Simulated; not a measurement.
Surface energy of the (211) surface of TaP in its 1x1 cell (cut with top plane P + Ta, bottom plane P), outermost plane spacing 0.25 Å in the ideal cut, worked from total energies, which count from the potentials' own zero.

Computed with PBE (plane waves to 420 eV, PAW).

Set-up: 32 atoms, P16Ta16, 11.5 Å thick at the start; mesh 7x6x1; 0.1 eV smearing; dipole correction on; all atoms relaxed; no symmetry held; no spin, no spin-orbit, no U.

```
quantity                                                 value
---------------------------------------------  ---------------
slab, P16Ta16                                  -171024.4898 eV
bulk cell, P2Ta2, on the slab's in-plane mesh   -21379.7100 eV
area of one face                                     42.921 Å²
```

Problem. What surface energy follows, as the mean over the slab's two faces?

Solution. the slab holds N = 8 bulk cells, so E(slab) − N·E(bulk) = 13.190 eV. Divided by 2A = 85.84 Å² this is 153.7 meV/Å², and with 1 eV/Å² = 16.02 J/m², γ = 2.46 J/m².
